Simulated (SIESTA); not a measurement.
SIESTA run on a (110) slab of MgSc (cut from a parent of space group no. 221; 22 atoms in the cell): self-consistent single point.

Level of theory: GGA PBEsol, numerical atomic orbitals DZP, PseudoDojo PBEsol standard norm-conserving potentials (rewritten from UPF to PSML) run with SIESTA.

The change in words: a thicker slab, with 11 atomic layers (22 atoms) in place of 4 (8 atoms). Reference geometry:
```
CELL_PARAMETERS angstrom
      3.61443     0.00000     0.00000
      0.00000     5.11158     0.00000
      0.00000     0.00000    21.66731
ATOMIC_POSITIONS crystal
  Mg 0.00000 0.25000 0.32307
  Sc 0.50000 0.75000 0.32307
  Mg 0.00000 0.75000 0.44102
  Sc 0.50000 0.25000 0.44102
  Mg 0.00000 0.25000 0.55898
  Sc 0.50000 0.75000 0.55898
  Mg 0.00000 0.75000 0.67693
  Sc 0.50000 0.25000 0.67693
```

Reference input (self-consistent single point, DFT, GGA PBEsol, numerical atomic orbitals DZP, PseudoDojo PBEsol standard norm-conserving potentials (rewritten from UPF to PSML)): XC.functional = GGA; XC.authors = PBEsol; potentials = PseudoDojo PBEsol standard; PAO.BasisSize = DZP; PAO.EnergyShift = 0.01 Ry; MeshCutoff = 300 Ry; kgrid.MonkhorstPack = 4 3 1; OccupationFunction = MP; OccupationMPOrder = 0; ElectronicTemperature = 0.1 eV; MaxSCFIterations = 150; SCF.Mixer.Method = Broyden. This run's input differs from it in these lines:

```diff
@@ -4,3 +4,3 @@
 
-NumberOfAtoms                8
+NumberOfAtoms                22
 NumberOfSpecies              2
@@ -14,3 +14,3 @@
      0.000000000    9.659484374    0.000000000
-     0.000000000    0.000000000   40.945274198
+     0.000000000    0.000000000   74.753566830
 %endblock LatticeVectors
@@ -18,10 +18,24 @@
 %block AtomicCoordinatesAndAtomicSpecies
-     0.000000000    0.250000000    0.323067000  1
-     0.500000000    0.750000000    0.323067000  2
-     0.000000000    0.750000000    0.441024000  1
-     0.500000000    0.250000000    0.441024000  2
-     0.000000000    0.250000000    0.558976000  1
-     0.500000000    0.750000000    0.558976000  2
-     0.000000000    0.750000000    0.676933000  1
-     0.500000000    0.250000000    0.676933000  2
+     0.000000000    0.250000000    0.176956000  1
+     0.500000000    0.750000000    0.176956000  2
+     0.000000000    0.750000000    0.241565000  1
+     0.500000000    0.250000000    0.241565000  2
+     0.000000000    0.250000000    0.306171000  1
+     0.500000000    0.750000000    0.306171000  2
+     0.000000000    0.750000000    0.370781000  1
+     0.500000000    0.250000000    0.370781000  2
+     0.000000000    0.250000000    0.435390000  1
+     0.500000000    0.750000000    0.435390000  2
+     0.000000000    0.750000000    0.499999000  1
+     0.500000000    0.250000000    0.499999000  2
+     0.000000000    0.250000000    0.564608000  1
+     0.500000000    0.750000000    0.564608000  2
+     0.000000000    0.750000000    0.629217000  1
+     0.500000000    0.250000000    0.629217000  2
+     0.000000000    0.250000000    0.693826000  1
+     0.500000000    0.750000000    0.693826000  2
+     0.000000000    0.750000000    0.758435000  1
+     0.500000000    0.250000000    0.758435000  2
+     0.000000000    0.250000000    0.823044000  1
+     0.500000000    0.750000000    0.823044000  2
 %endblock AtomicCoordinatesAndAtomicSpecies
```

Output (repeated stretches shortened):

```
        iscf     Eharris(eV)        E_KS(eV)     FreeEng(eV)     dDmax    Ef(eV) dHmax(eV)
   scf:    1   -31952.299614   -32132.238185   -32132.354443  1.439888 -3.660658 44.824348
   scf:    2    21178.857122   -15008.617975   -15008.630557  3.221404 -4.049549813.783257
   scf:    3   -34789.884968   -32055.479328   -32055.608093  3.048616 -3.462989 64.070255
   scf:    4   -32140.460514   -32115.159409   -32115.312787  0.147998 -3.615106 64.711775
   scf:    5   -32200.473042   -32167.345694   -32167.482019  0.090813 -3.666403 33.163961
   [... 141 lines left out ...]
   scf:  147   -32195.880288   -32195.880289   -32196.023819  0.000135 -3.874382  0.008176
   scf:  148   -32195.880291   -32195.880297   -32196.023820  0.000160 -3.874373  0.008656
   scf:  149   -32195.880257   -32195.880284   -32196.023817  0.000143 -3.874395  0.010076
   scf:  150   -32195.880263   -32195.880283   -32196.023818  0.000129 -3.874400  0.014554
SCF_NOT_CONV: SCF did not converge in maximum number of steps (required).
SCF_NOT_CONV: SCF did not converge in maximum number of steps (required).
Geom step, scf iteration, dDmax, dHmax:    0   150      0.000129     0.001070
Geom step, scf iteration, dDmax, dHmax:    0   150      0.000129     0.001070

ABNORMAL_TERMINATION
ABNORMAL_TERMINATION
Stopping Program from Node:    0
Stopping Program from Node:    0
```

The run ended unconverged after 150 iterations. 

The starting cell comes from a database of computed structures (which also holds hypothetical and non-ambient phases and stackings), without a prior relaxation at this level. The slab is cut from that crystal, and its faces are unrelaxed. Its lattice was rescaled by up to half a per cent. Values carry the incompleteness of an atom-centred basis.

Cost on one core of a shared machine: roughly 8 min.
